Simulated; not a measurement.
Start of a relaxation of MoSe2 on TiS2 (TiS2 octahedral (1T); MoSe2 trigonal-prismatic (1H); facing Se atop S, which symmetry holds and which is mostly a maximum against sliding; layers strained to one cell):

```yaml
crystal:
  lattice:
    - [3.37198, 0.00000, 0.00000]
    - [-1.68599, 2.92022, 0.00000]
    - [0.00000, 0.00000, 27.30000]
  atoms:
    - { symbol: S, position: [0.66667, 0.33333, 0.32967] }
    - { symbol: Ti, position: [0.00000, 0.00000, 0.38205] }
    - { symbol: S, position: [0.33333, 0.66667, 0.43443] }
    - { symbol: Se, position: [0.33333, 0.66667, 0.54799] }
    - { symbol: Mo, position: [0.66667, 0.33333, 0.60916] }
    - { symbol: Se, position: [0.33333, 0.66667, 0.67033] }
```

All values below come from PBE+D3(BJ) (plane waves to 420 eV, PAW). Spin–orbit coupling is left out; the runs are not spin-polarised. Its k-point mesh 15×15×1, Fermi–Dirac width 0.05 eV. A dipole correction is on.

Held fixed: the whole cell; free forces relaxed under 0.012 eV/Å.

**Question.** What does it relax into, and how much energy is released?

**Answer.** The energy falls by 0.049 eV, and the end has space group P3m1, which the start had and the run cannot lower; the largest move of an atom within the cell is 0.179 Å (Se4).

```yaml
crystal:
  lattice:
    - [3.37198, 0.00000, 0.00000]
    - [-1.68599, 2.92022, 0.00000]
    - [0.00000, 0.00000, 27.30000]
  atoms:
    - { symbol: S, position: [0.66667, 0.33333, 0.32414] }
    - { symbol: Ti, position: [0.00000, 0.00000, 0.37662] }
    - { symbol: S, position: [0.33333, 0.66667, 0.42878] }
    - { symbol: Se, position: [0.33333, 0.66667, 0.55453] }
    - { symbol: Mo, position: [0.66667, 0.33333, 0.61466] }
    - { symbol: Se, position: [0.33333, 0.66667, 0.67489] }
```
